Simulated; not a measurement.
The parent structure is TlBr in the CsCl type structure (space group Pm-3m, No. 221; a = 3.915 Å). Axes: x, y, z lie along the cube axes.

Method: PBEsol (PAW, scalar-relativistic without spin-orbit coupling).

Strains are applied to the cell and any free atomic positions relax.

One change was made to it. Results:

```csv
quantity,base,after
band gap,1.59 eV,1.43 eV
electron mass,"0.14 mₑ along k, 0.20 mₑ across (at X)","0.13 mₑ along k, 0.20 mₑ across (at X)"
```

Task: Which change produced these results?
A) uniaxial strain ε_zz = +0.50 %
B) uniaxial strain ε_zz = −3.00 %
C) uniaxial strain ε_zz = −2.00 %
D) uniaxial strain ε_zz = −2.50 %

Result: C, uniaxial strain ε_zz = −2.00 %. For comparison, the band gap in the other runs: uniaxial strain ε_zz = +0.50 % gives 1.58 eV; uniaxial strain ε_zz = −2.50 % gives 1.38 eV; uniaxial strain ε_zz = −3.00 % gives 1.34 eV.

Spin-orbit coupling, missing from the scalar runs, can matter with Tl. Masses are band curvatures over ±0.01 Å⁻¹ around the edge. Along k means along the line from Γ to the band edge. No phonon test of stability was made.
